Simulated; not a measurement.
What As on a N site does to ZrN

The parent structure is a 16-atom supercell of ZrN in the rock salt structure (space group Fm-3m, No. 225; a = 4.5528 Å) at its relaxed geometry.

Modification: one N atom is replaced by As, atoms relaxed at fixed cell, starting from a slightly rattled geometry.

Method: PBEsol, no spin-orbit coupling, earlier PAW set. Settings: 7×7×7 k-points, 0.05 eV Fermi–Dirac smearing.

The pressure goes from zero to 22.8 GPa and the largest displacement of a host atom from its site in the perfect cell is 0.16 Å. The mean distance from the defect site to its nearest host atoms rises by 0.16 Å to 2.44 Å.

Final structure:

```
Zr8AsN7
1.0
    0.00000     4.55285     4.55285
    4.55285     0.00000     4.55285
    4.55285     4.55285     0.00000
As N Zr
1 7 8
Cartesian
  0.00981  -0.00297   0.00142
  2.28606   2.27359   0.00118
  2.28610  -0.00297   2.27758
  4.56245   2.27335   2.27747
  0.00957   2.27356   2.27760
  2.28585   4.54991   2.27743
  2.28607   2.27344   4.55402
  4.56270   4.54997   4.55454
  2.28606   2.27344   2.27764
  4.56230   4.54993   2.43963
  4.56234   2.43528   4.55388
  6.67724   4.54987   4.55388
  2.44795   4.54990   4.55381
  4.56237   6.66458   4.55383
  4.56236   4.54986   6.66891
  6.83880   6.82634   6.83051
```

The cell is small, so the values are those of an ordered compound at a high defect concentration; dilute-limit values will differ. All final runs are without spin polarisation. An odd electron count without spin: ZrN. The defect cell is not spin-polarised.
